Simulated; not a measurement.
**AuZn: energy against volume**

AuZn (CsCl type, Pm-3m, 16.182 Å³/atom at rest, cube axes along x, y and z) under an equal strain ε along all three axes. PBE in a plane-wave DFT program (PAW, default set), 420 eV, 18×18×18 Γ-centred mesh, Fermi-Dirac smearing 0.10 eV; ions are relaxed within the symmetry of each cell.

Here V stands for volume and E for E less E0.

| volume (Å³/atom) | E less E0 (meV/atom) | pressure (GPa) |
|---|---|---|
| 15.230 | 23.12 | 8.36 |
| 15.464 | 12.66 | 6.00 |
| 15.701 | 5.47 | 3.82 |
| 15.940 | 1.31 | 1.82 |
| 16.182 | 0.00 | 0.00 |
| 16.426 | 1.35 | -1.68 |
| 16.672 | 5.18 | -3.21 |
| 16.921 | 11.33 | -4.61 |
| 17.172 | 19.63 | -5.87 |
| 17.682 | ? | ? |

Taking the third-order Birch-Murnaghan form, a cubic in V^(-2/3) for E over the 9 complete rows: With u = V^(-2/3) - 0.156, the rows have u = 0.006755, 0.005109, 0.003483, 0.001885, 0.000307, -0.001245, -0.002771, -0.004278, -0.005760. Least squares gives E = 0.060 - 367.94·u + 541474·u² + 2700781·u³. Residuals (row less fit): 0.005, -0.014, 0.009, 0.001, 0.002, -0.002, 0.000, -0.002, 0.002; standard error 0.008 (degrees of freedom: 5). Its minimum lies at u = 0.000339, so V0 = (0.156339)^(-3/2) = 16.18. There d²E/du² = 1088000 and d³E/du³ = 1.620e7, so B0 = (4/9) × 16.18^(-7/3) × 1088000 × 0.160218 = 117 GPa (the last factor turns the table's units into GPa).

Question: Estimate the missing E (V = 17.682); what did the run itself give?

Answer: u = -0.008663, so E = 0.060 - 367.94 × (-0.008663) + 541474 × (-0.008663)² + 2700781 × (-0.008663)³ = 42.128 meV/atom. The calculation gives 42.09 meV/atom, 0.038 meV/atom below the prediction (0.1 % of the range of E in the table). The row lies outside the fitted rows, so this is an extrapolation. From the scatter of the fitted rows alone, a prediction at this place has a standard error of 0.032 meV/atom, so the miss is 1.2 times that.

In a metal these values are sensitive to mesh and smearing; energies are taken to zero smearing, stresses follow the free energy. Other structures, which can take over under pressure, weren't tried. Rows are the converged runs of the series near zero and its far end; series whose fitted rows scatter by over a few per cent of the range, as at a crossing or softening among them, aren't shown in this form.
